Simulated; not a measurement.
# BeTe, element substitutions

The parent structure is BeTe in the zinc blende structure (space group F-43m, No. 216; a = 5.6046 Å).

Each row replaces one element on all its sites; cell and atoms are relaxed.

Levels (PAW, earlier PAW set): PBEsol (420 eV, without spin-orbit coupling); r2SCAN (500 eV, no spin-orbit coupling); PBEsol+SOC (420 eV, but 600 eV for Te → Pt; spin-orbit coupling included).

Band gaps by level, all at the geometries relaxed with PBEsol:

| case | PBEsol | r2SCAN | PBEsol+SOC |
|---|---|---|---|
| base | 1.84 eV | 2.31 eV | 1.54 eV |
| Te → Ni | zero | zero | zero |
| Be → Nb | zero | zero | zero |
| Te → Pt | zero | zero | zero |

Single points use the geometry relaxed with PBEsol. Differences between runs with and without spin-orbit coupling are approximate. With Pt and Te present, leaving out spin-orbit coupling can change the band edges. Stability against distortions was not tested. As relaxed here, BeNi, NbTe and BePt are hypothetical phases, not in the database extracts checked. Seeded moments were not kept for Te → Ni. The runs without spin-orbit coupling are not spin-polarised. An odd electron count without spin: NbTe. NbTe has a high density of states at the Fermi level and may be magnetic at this level.
